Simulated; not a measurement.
The parent structure is SnTe in the rock salt structure (space group Fm-3m, No. 225; a = 6.370 Å). Axes: x, y, z lie along the cube axes.

Method: r2SCAN, no SOC.

Base values:

| Item | Value |
|---|---|
| Band gap | 0.13 eV |
| Pressure | 0.00 GPa |

It is then changed as follows: the cell is stretched by 3.00 % along z with no lateral relaxation; the atoms stay at their centrosymmetric sites, where the forces vanish by symmetry, so a polar shift of Sn against Te is not allowed for.

**Question.** How does this affect the band gap?

**Answer.** The band gap grows by 0.02 eV (0.13 eV → 0.15 eV).

**Question.** Predict the new pressure.

**Answer.** The pressure (mean of the normal stresses, compression positive) goes from zero to -1.11 GPa.

**Question.** Estimate the effect on the energy relative to the base.

**Answer.** The energy grows by 10 meV/atom.

With Te present, leaving out spin-orbit coupling can change the band edges. Whether these cells are dynamically stable was not tested. SnTe is truly a narrow-gap semiconductor, but its gap and the small change under strain can both differ once spin-orbit coupling is included.
